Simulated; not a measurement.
The parent structure is TiC in the rock salt structure (space group Fm-3m, No. 225; a = 4.293 Å; relaxed with 0.1 eV smearing). Axes: x, y, z lie along the cube axes.

All numbers come from PBEsol, no spin-orbit coupling.

Base values:

The shortest interatomic distance is 2.147 Å. The band gap is zero.

Now apply this change: the cell is stretched by 2.50 % along z with no lateral relaxation; the atoms relax in the strained cell.

### Question
How does this affect the energy relative to the base?

### Answer
The energy grows by 9.8 meV/atom.

### Question
Estimate the effect on the stress.

### Answer
The stress (xx, yy, zz, yz, xz, xy; compression positive) comes out as (-2.9, -2.9, -12.1, 0.0, 0.0, 0.0) GPa.

### Question
Estimate the effect on the shortest interatomic distance.

### Answer
The shortest interatomic distance remains 2.147 Å.

### Question
Estimate the effect on the band gap.

### Answer
The band gap remains zero.

No phonon test of stability was made. All final runs are without spin polarisation.
